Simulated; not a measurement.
Unnamed-code run on FeBiO3 (R3c, 10 atoms in the cell): self-consistent single point.

Level of theory: PBE+U, harder PAW files (source: dft) (plane waves; the unnamed code).

```
FeBiO3
1.0
    2.83597     1.63735     4.70528
   -2.83597     1.63735     4.70528
    0.00000    -3.27470     4.70528
Fe Bi O
2 2 6
Direct
  0.22334   0.22334   0.22334
  0.72334   0.72334   0.72334
  0.49893   0.49893   0.49893
  0.99893   0.99893   0.99893
  0.03615   0.88483   0.43368
  0.43368   0.03615   0.88483
  0.88483   0.43368   0.03615
  0.93368   0.38483   0.53615
  0.38483   0.53615   0.93368
  0.53615   0.93368   0.38483
```
Moments meant for the start (each program seeds them in its own way; μB, in the order of the atoms Fe Fe Bi Bi O O O O O O): 4.0 4.0 0.0 0.0 0.0 0.0 0.0 0.0 0.0 0.0.

Reference input (self-consistent single point, DFT, PBE+U, plane waves, harder PAW files (source: dft)): basis.ecutwfc = 68.4 Ry; kpoints.mp_grid.grid = 3 3 3; hamiltonian.xc = pbe; hamiltonian.pseudopotentials = {kind: paw, source: dft}; hamiltonian.hubbard.sites = [{species: Fe, l: d, u_eff: 5.3}] eV; hamiltonian.hubbard.projectors = ortho-atomic; magnetization.spin_polarized = true; scf.occupations.method = gaussian; scf.occupations.width = 0.0037 Ry. This run's input differs from it in these lines:

```diff
@@ -25,3 +25,3 @@
     sites:
-      - { species: Fe, l: d, u_eff: 5.3 }
+      - { species: Fe, l: d, u_eff: 2.0 }
     projectors: ortho-atomic
```

Output (repeated stretches shortened):

```
SCF iter   1: F=—  HF=-44514.698608 eV  |F-HF|=—  |Δ(HF+E_count)|=         —  Δρ=1.62e-1 (↑4.47e-2 ↓1.62e-1)  dr2=5.53e1  dr2_m=5.70e0  M=5.505 μB ∫|m|=5.520 μB  β_m=0.30  ethr=3.10e-3  ⟨swp⟩=6.0  Hψ=2990  notcnv=0  defer=19
all-band conjugate gradients solve this SCF's bands
preconditioner: auto → Kerker (q_TF=auto, 2.666 Å⁻¹)
spin=Collinear: Kerker preconditioning applied to the charge; magnetization (m = ρ↑ − ρ↓) channel mixes plain (no charge-response kernel on spin).
   [... lines left out ...]
SCF iter  15: F=—  HF=-44512.291074 eV  |F-HF|=—  |Δ(HF+E_count)|=   1.80e-6  Δρ=2.02e-5 (↑3.59e-6 ↓2.02e-5)  dr2=4.93e-7  dr2_m=1.29e-7  M=10.000 μB ∫|m|=10.014 μB  β_m=0.93  ethr=1.03e-9  ⟨swp⟩=2.0  Hψ=1365  notcnv=0  defer=99
SCF iter  16: F=-44512.291074 eV  HF=-44512.291074 eV  |F-HF|=2.26e-9  |Δ(HF+E_count)|=   1.88e-9  Δρ=1.34e-6 (↑1.34e-6 ↓9.69e-7)  dr2=4.11e-9  dr2_m=3.45e-10  M=10.000 μB ∫|m|=10.014 μB  ethr=8.77e-11  ⟨swp⟩=9.4  Hψ=4057  notcnv=0
SCF 1 converged in 16 iterations: F = -44512.291074 eV  dr2 = 4.11e-9
WARN: an SCF from antiferromagnetic starting moments (-4.00, 4.00, 0.00, 0.00, 0.00, 0.00, 0.00, 0.00, 0.00, 0.00 Bohr magnetons, atom by atom) was not made, …
Magnetization: 10.0000 μB (62.0000 up, 52.0000 down)
   [... lines left out ...]
Absolute magnetization: 10.0142 μB (∫|ρ↑−ρ↓|, with the PAW one-centre terms)
Free energy (F): -44512.291074 eV
Fermi energy:    11.961491 eV
   [... lines left out ...]
--- Stress (GPa, compression-positive) ---
       -1.501407       0.000000       0.000000
        0.000000      -1.501407      -0.000000
        0.000000      -0.000000      -0.499059
  P = ⅓ Tr σ = -1.1673 GPa (-11.673 kbar)
  The stress holds the Pulay correction. Without it, at fixed plane waves, as pw.x and ABINIT print it: P = -1.1728 GPa
Occupation matrices written to occupation_matrices
```

The run converged in 16 iterations. 

The starting cell comes from a database of computed structures (which also holds hypothetical and non-ambient phases and stackings), without a prior relaxation at this level. Its lattice was rescaled by a random factor within 2.5 % of one. The magnetic order is the one reached from the typed start; others were not searched systematically. With U or open f shells several self-consistent states can exist. The program warned that, by what it read of turns of the moments, another magnetic order lies lower. The unnamed code's pressure includes its estimate of the finite-basis (Pulay) stress.

These are the values that this program gave, and no reference: magnets with a U can end in a higher state.

Cost on one core of a shared machine: roughly 30 s.

Keys are those of the unnamed code.
